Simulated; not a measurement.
Here is the system:

```
CELL_PARAMETERS angstrom
      2.49839     1.44244     4.46496
     -2.49839     1.44244     4.46496
      0.00000    -2.88489     4.46496
ATOMIC_POSITIONS crystal
  Ga 0.35606 0.35606 0.35606
  Ga 0.14394 0.14394 0.14394
  Ga 0.64394 0.64394 0.64394
  Ga 0.85606 0.85606 0.85606
  O  0.55305 0.94695 0.25000
  O  0.25000 0.55305 0.94695
  O  0.94695 0.25000 0.55305
  O  0.44695 0.05305 0.75000
  O  0.75000 0.44695 0.05305
  O  0.05305 0.75000 0.44695
```

No spin polarisation.

Method: PBE, without spin-orbit coupling, earlier PAW set. k-mesh 8×8×8 (Γ-centred); smearing 0.05 eV (Fermi–Dirac).

Q: What gap character does the calculation give?

A: Indirect, Γ–S₀ (50 % along) → Γ.

Q: Predict the band gap.

A: 2.83 eV.

Q: What smallest direct gap does the calculation give?

A: 3.09 eV.

Q: What is the computed electron mass (principal values)?

A: 0.23 mₑ (at Γ).

Load acts through the strain it causes; cell and atoms are relaxed under it. Masses are band curvatures over ±0.01 Å⁻¹ around the edge. One number stands for values within 4 % of each other. Stability against distortions was not tested. No other phases were tried under pressure. The cell was made from Ga2O3 in the corundum structure (space group R-3c, No. 167) by this change: pressure 9 GPa.
